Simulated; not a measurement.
The reference is NiI2 (space group R-3m, No. 166; a = 3.929 Å, c = 19.892 Å (hexagonal axes); ferromagnetic; layered, stacked along the Cartesian z axis). Axes: x lies along a and z along c of the hexagonal cell.

Calculations: Kohn–Sham DFT with the r2SCAN+rVV10 functional, run with PAW and 500 eV plane waves, no spin-orbit coupling.

Strains are applied to the cell and any free atomic positions relax; under biaxial strain the out-of-plane vector relaxes too; under stress the whole cell relaxes.

One change was made to it. Results:

```tsv
quantity	base	after
band gap	0.93 eV	1.03 eV
magnetic state	ferromagnetic	ferromagnetic
smallest direct gap	1.17 eV	1.19 eV
volume per atom	29.54 Å³	30.06 Å³
```

Task: Which of these changes matches the shifts?
A) uniaxial strain ε_xx = +1.46 %
B) biaxial strain +1.21 %, plane normal [001], relaxed out of plane
C) uniaxial stress, 5 GPa compression along z
D) isotropic strain +5.97 %

Result: B, biaxial strain +1.21 %, plane normal [001], relaxed out of plane. For comparison, the band gap in the other runs: isotropic strain +5.97 % gives 1.40 eV; uniaxial stress, 5 GPa compression along z gives 0.48 eV; uniaxial strain ε_xx = +1.46 % gives 0.98 eV.

The magnetic state is the one reached from the starting moments; the real material's order can differ, and small cells can't hold many antiferromagnetic ones. Spin-orbit coupling, missing from the scalar runs, can matter with I. Beyond what the load breaks, stability against distortions was not tested. A gap here joins edges of opposite spin (a spin-flip gap).
